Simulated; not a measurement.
Start from YCo3B2 (space group P6/mmm, No. 191; a = 4.9470 Å, c = 2.9803 Å; non-magnetic). Axes: x lies along a and z along c of the hexagonal cell.

Structures relaxed with PBEsol/PAW, no SOC.

Base:

Simulated powder pattern, Co Kα, λ = 1.79026 Å (kinematic, ideal powder, no thermal factors, no anomalous dispersion; the 10 strongest lines at most, above 2 %, up to 2θ = 90°):

```
2θ (°)  I/Imax (%)    hkl
------  ----------  -----
24.12          2.7  (100)
34.96          7.8  (001)
42.43          4.2  (110)
42.92           87  (101)
49.40          100  (200)
56.11           52  (111)
61.94           14  (201)
73.84           11  (002)
77.97           31  (211)
88.06           15  (301)
```

Now apply this change: strain tensor (xx, yy, zz, yz, xz, xy) = (+1.48, +0.35, −0.57, +0.35, +0.25, +1.53) %, atoms relaxed at fixed cell.

After the change:

Simulated powder pattern, Co Kα, λ = 1.79026 Å (kinematic, ideal powder, no thermal factors, no anomalous dispersion; the 10 strongest lines at most, above 2 %, up to 2θ = 90°):

```
2θ (°)  d (Å)  I/Imax (%)       hkl
------  -----  ----------  --------
42.58   2.465          41     (101)
42.90   2.448          81  (1 0 -1)
43.11   2.437          40  (1 -1 1)
43.13   2.435          40  (-1 1 1)
43.20   2.432          40  (0 1 -1)
48.11   2.196         100     (200)
49.24   2.149          93     (020)
49.48   2.139          92  (2 -2 0)
55.32   1.928          25     (111)
74.34   1.482          31     (002)
```

The indices refer to the base's conventional cell; one index is shown for lines that coincide. The space group is now P-1 (No. 2).

Stability against distortions was not tested. Starting moments died away, wholly or in part, for the base; another magnetic solution may exist. All final runs are without spin polarisation.
